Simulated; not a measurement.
# Alloy series in InAs

Take InAs in the zinc blende structure (space group F-43m, No. 216) as the base.

```yaml
crystal:
  lattice:
    - [0.00000, 3.04346, 3.04346]
    - [3.04346, 0.00000, 3.04346]
    - [3.04346, 3.04346, 0.00000]
  atoms:
    - { symbol: As, position: [0.75000, 0.75000, 0.75000] }
    - { symbol: In, position: [0.00000, 0.00000, 0.00000] }
```

The other end (x = 1) is ScAs in the zinc blende structure (space group F-43m, No. 216; a hypothetical phase, not in the database extracts checked): 27.54 Å³/atom, gap 1.49 eV; this end may not be an ambient phase.

Sc replaces a fraction x of In; each row is one arrangement (x, atoms in the cell, starting space group or random), fully relaxed.

All numbers come from PBEsol, no spin-orbit coupling.

```json
[
 {"Sc fraction x": "0", "volume per atom (Å³/atom)": "28.190"},
 {"Sc fraction x": "0.375 (random, 128 atoms)", "volume per atom (Å³/atom)": "28.028"},
 {"Sc fraction x": "0.5 (random, 128 atoms)", "volume per atom (Å³/atom)": "27.959"},
 {"Sc fraction x": "0.875 (random, 128 atoms)", "volume per atom (Å³/atom)": "?"},
 {"Sc fraction x": "1", "volume per atom (Å³/atom)": "27.536"}
]
```

### Question
Fit V(x) = (1 − x) V(0) + x V(1) − b x(1 − x) with the ends held (b = 0 is Vegard's rule) to the rows shown and predict the withheld row.

### Answer
Least squares on the printed values gives b = -0.37 Å³/atom, against 27.618 Å³/atom from the straight line alone (largest residual 0.004 Å³/atom); this predicts 27.658 Å³/atom, and the run gives 27.663 Å³/atom, 0.005 higher.

One random configuration a composition, with no averaging. All final runs are without spin polarisation.
